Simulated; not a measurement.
Terminations of the (100) surface of fcc Cu, measured from the surface 'clean 1x1'. Atoms come from or go to: Cu: fcc Cu, Fe: bcc Fe, ferromagnetic, Ga: alpha gallium, In: tetragonal indium, Mg: hcp Mg, Ni: fcc Ni, ferromagnetic, Pd: fcc Pd, Re: hcp Re, Rh: fcc Rh, Ti: hcp Ti, Zn: hcp Zn. ΔE is the energy of forming the row's surface from that one (negative: more stable at these reservoirs); the vacuum level's shift is aligned on the shared bottom. No zero-point or thermal terms. These are constructed structures in small cells; real faces may alloy, dewet or reconstruct in larger ones, and not all known structures of the face are among them. Slabs of about 9 Å with all that they carry, Fermi-Dirac smearing of 0.1 eV. Bottom of the slabs: a bare face, its two planes held. Relaxed from the named starts with such symmetry as they have, on meshes of like density; energies extrapolated to zero smearing; no spin-orbit coupling, no U. Spin-polarised runs, if any, are marked in brackets, and their order is one that fits the cell; the others ran without spin. A dash marks a value that is undefined for that row (no clear gap, or no work function of a gapped slab) or was not read reliably on its mesh.

The numbers are results of PBE (plane waves to 420 eV, PAW), not measurements.

```
surface                                                                         atoms added per 1x1  ΔE per 1x1 (eV)  shift of the vacuum level (eV)  work function (eV)
------------------------------------------------------------------------------  -------------------  ---------------  ------------------------------  ------------------
a pseudomorphic layer of Re in the host's stacking                                            +1 Re             1.23                            0.91                5.40
a layer of Rh in place of the third plane                                              -1 Cu, +1 Rh             0.27                           -0.03                4.45
c(2x2) surface alloy, Ga on one Cu site of the top plane                           -0.5 Cu, +0.5 Ga                …                           -0.10                4.45
a layer of Ni in place of the third plane [spin start, no net moment]                  -1 Cu, +1 Ni                …                            0.00                4.54
a pseudomorphic layer of Zn in the host's stacking                                            +1 Zn            -0.31                           -0.21                4.34
clean 1x1                                                                                      none             0.00                            0.00                4.53
c(2x2) layer of In, one a cell, on the site that continues the host's stacking              +0.5 In            -0.23                           -0.39                4.12
a layer of Fe in place of the third plane [spin, 2.6 μB a cell]                        -1 Cu, +1 Fe                …                           -0.09                4.49
a layer of Ti in place of the second plane                                             -1 Cu, +1 Ti             0.00                           -0.58                3.96
a layer of Mg in place of the second plane                                             -1 Cu, +1 Mg                …                           -0.03                4.52
a pseudomorphic layer of In in the host's stacking                                            +1 In             0.66                           -0.64                3.91
a layer of Pd in place of the third plane                                              -1 Cu, +1 Pd            -0.10                           -0.01                4.50
```

Problem. Complete the blanks.

Solution. 
- c(2x2) surface alloy, Ga on one Cu site of the top plane, ΔE per 1x1 (eV): -0.35
- a layer of Ni in place of the third plane [spin start, no net moment], ΔE per 1x1 (eV): 0.07
- a layer of Fe in place of the third plane [spin, 2.6 μB a cell], ΔE per 1x1 (eV): 0.31
- a layer of Mg in place of the second plane, ΔE per 1x1 (eV): 0.26
